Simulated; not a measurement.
# One structure in several materials: (0001) film, 4 layers, bare

Method: PBE (plane waves to 420 eV, PAW).

Model cells with vacuum, each cut from its own PBE crystal and relaxed in the symmetry of the start; in-plane lattice held, smallest surface cell. Spin was allowed only where a name says so.

Spin-orbit coupling is left out.

```json
[
 {"material": "Zn (hcp)", "work function (eV)": "4.04"},
 {"material": "Mg (hcp)", "work function (eV)": "3.75"},
 {"material": "Be (hcp)", "work function (eV)": "…"},
 {"material": "Co (hcp), spin-polarised, net moment 6.8 μB", "work function (eV)": "…"},
 {"material": "Ti (hcp), spin-polarised, net moment 1.2 μB", "work function (eV)": "4.28"}
]
```

**Question.** What belongs in the gaps?

**Answer.** 
- Be (hcp), work function (eV): 5.34
- Co (hcp), spin-polarised, net moment 6.8 μB, work function (eV): 4.96
